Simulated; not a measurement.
Starting structure for F on monolayer 1H WS2, one in a 3x3 cell, started at the site 'over W at depth 1.6 Å'.

Host crystal: monolayer 1H WS2, with a band gap (PBE, scalar-relativistic without spin-orbit coupling).

```
CELL_PARAMETERS angstrom
      9.56220     0.00000     0.00000
     -4.78110     8.28111     0.00000
      0.00000     0.00000    22.50000
ATOMIC_POSITIONS crystal
  W  0.11111 0.22222 0.50000
  W  0.11111 0.55556 0.50000
  W  0.11111 0.88889 0.50000
  W  0.44444 0.22222 0.50000
  W  0.44444 0.55556 0.50000
  W  0.44444 0.88889 0.50000
  W  0.77778 0.22222 0.50000
  W  0.77778 0.55556 0.50000
  W  0.77778 0.88889 0.50000
  S  0.22222 0.11111 0.56983
  S  0.22222 0.44444 0.56983
  S  0.22222 0.77778 0.56983
  S  0.55556 0.11111 0.56983
  S  0.55556 0.44444 0.56983
  S  0.55556 0.77778 0.56983
  S  0.88889 0.11111 0.56983
  S  0.88889 0.44444 0.56983
  S  0.88889 0.77778 0.56983
  S  0.22222 0.11111 0.43017
  S  0.22222 0.44444 0.43017
  S  0.22222 0.77778 0.43017
  S  0.55556 0.11111 0.43017
  S  0.55556 0.44444 0.43017
  S  0.55556 0.77778 0.43017
  S  0.88889 0.11111 0.43017
  S  0.88889 0.44444 0.43017
  S  0.88889 0.77778 0.43017
  F  0.11111 0.22222 0.60450
```

All values below come from PBE (plane waves to 420 eV, PAW).

Slab: 28 atoms; k 2x2x1, smearing 0.01 eV, dipole-corrected; 1 atoms held, the rest relaxed; no symmetry held; spin-polarised, no spin-orbit, no U, no dispersion correction. Held atoms (counted from 1): 5.

Q: Which atoms move most when this structure relaxes, how far, and what energy is gained?

A: the energy falls by 3.31 eV. The run ends with a moment of 1.0 μB a cell. At the end F is bonded to one S. The three S atoms nearest to its start are equivalent by symmetry, so the sideways direction below is one of several equivalent ones. In PBE it is, or lies within 0.03 eV of, the lowest of the starts that converged. Moves over a fifth of the largest (Å, atoms counted from 1):

| atom | Δx | Δy | Δz |
|---|---|---|---|
| F28 | -0.50 | 1.56 | 1.00 |

Path of the relaxation:

```tsv
step	E − E_final (eV)	largest force component (eV/Å)
1	3.311	5.283
4	1.065	1.047
6	0.610	0.437
9	0.475	0.425
11	0.270	0.496
14	0.022	0.131
16	0.002	0.101
19	0.000	0.003
```
